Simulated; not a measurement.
# SnSe (model structure, started from the 4H type, P6₃mc, No. 186, 8 atoms in the cell): cohesive energy by level of theory

No measured value is used here.

### Question
Put these levels in order of the cohesive energy that they give for SnSe (model structure, started from the 4H type, P6₃mc, No. 186, 8 atoms in the cell), smallest first: LDA, PBE-D3(BJ), r²SCAN+rVV10.

### Answer
r²SCAN+rVV10 (3.35 eV/atom), PBE-D3(BJ) (3.50 eV/atom), LDA (3.99 eV/atom)

Unless a cell is named, each level is at its own relaxed cell (LDA 31.09, PBE-D3(BJ) 33.24, r²SCAN+rVV10 32.55 Å³/atom). In the PBE-D3(BJ) run an interatomic distance lies near a switch of the dispersion term, which can move the relaxed cell.

Free atoms are spin-polarised, in the lowest state found; at levels without +SOC their spin–orbit coupling is left out.  Density-functional levels without +SOC have no spin–orbit coupling, which shifts binding energies of heavy elements. Each level is taken at its own relaxed cell. Cutoffs differ between the levels. The program's density-functional and Hartree–Fock values are scalar-relativistic unless marked +SOC, with PAW data made under PBE.

A model structure was made by putting elements into a prototype or built by hand; it is no filed structure, need not be a known phase, and can be a saddle point held by its symmetry.
